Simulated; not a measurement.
A structure of Ba(Zr,Ge)O3 alloy cell Ba4Zr3GeO12 (perovskite start) off equilibrium:

```
CELL_PARAMETERS angstrom
      4.18065     4.18211     0.00103
     -4.17945     4.18091    -0.00072
      0.00175     0.00032     8.36269
ATOMIC_POSITIONS crystal
  Ba 0.99586 0.99957 0.00935
  Ba 0.99394 0.99946 0.49251
  Ba 0.49489 0.50032 0.00835
  Ba 0.49533 0.49900 0.49190
  Ge 0.49624 0.99969 0.25065
  Zr 0.49457 0.99974 0.75040
  Zr 0.99639 0.49971 0.25081
  Zr 0.99443 0.49989 0.75079
  O  0.49286 0.00022 0.01579
  O  0.49985 0.99716 0.48652
  O  0.99993 0.49734 0.00325
  O  0.99273 0.50088 0.49833
  O  0.25522 0.76133 0.25223
  O  0.24763 0.74848 0.74827
  O  0.73472 0.23869 0.25014
  O  0.74134 0.25174 0.75052
  O  0.25636 0.23954 0.25288
  O  0.24391 0.24738 0.74942
  O  0.73543 0.75982 0.24872
  O  0.74616 0.75287 0.75517
```

These are PBE (plane waves to 420 eV, PAW) values and carry that method's errors. Scalar-relativistic, without spin–orbit coupling. Its k-point mesh 4×4×3, Fermi–Dirac width 0.01 eV.

Q: What forces act on the atoms (eV/Å, in the order given), and what is the pressure?

A: 
```json
[
 {"atom": "Ba1", "Fx": "-0.023", "Fy": "-0.006", "Fz": "-0.125"},
 {"atom": "Ba2", "Fx": "0.021", "Fy": "0.025", "Fz": "0.117"},
 {"atom": "Ba3", "Fx": "0.023", "Fy": "0.003", "Fz": "-0.101"},
 {"atom": "Ba4", "Fx": "-0.013", "Fy": "0.006", "Fz": "0.135"},
 {"atom": "Ge5", "Fx": "-0.014", "Fy": "-0.017", "Fz": "0.003"},
 {"atom": "Zr6", "Fx": "0.008", "Fy": "0.009", "Fz": "0.000"},
 {"atom": "Zr7", "Fx": "-0.027", "Fy": "-0.024", "Fz": "-0.002"},
 {"atom": "Zr8", "Fx": "0.038", "Fy": "0.014", "Fz": "-0.010"},
 {"atom": "O9", "Fx": "-0.015", "Fy": "-0.006", "Fz": "-0.208"},
 {"atom": "O10", "Fx": "-0.047", "Fy": "-0.001", "Fz": "0.173"},
 {"atom": "O11", "Fx": "-0.032", "Fy": "-0.003", "Fz": "0.070"},
 {"atom": "O12", "Fx": "-0.006", "Fy": "-0.013", "Fz": "-0.061"},
 {"atom": "O13", "Fx": "0.036", "Fy": "-0.344", "Fz": "-0.029"},
 {"atom": "O14", "Fx": "-0.012", "Fy": "-0.015", "Fz": "0.040"},
 {"atom": "O15", "Fx": "0.009", "Fy": "0.358", "Fz": "-0.003"},
 {"atom": "O16", "Fx": "0.012", "Fy": "0.039", "Fz": "0.018"},
 {"atom": "O17", "Fx": "-0.324", "Fy": "0.005", "Fz": "0.014"},
 {"atom": "O18", "Fx": "-0.010", "Fy": "-0.022", "Fz": "-0.009"},
 {"atom": "O19", "Fx": "0.320", "Fy": "-0.018", "Fz": "0.010"},
 {"atom": "O20", "Fx": "0.054", "Fy": "0.008", "Fz": "-0.032"}
]
```

Pressure: -2.32 GPa.
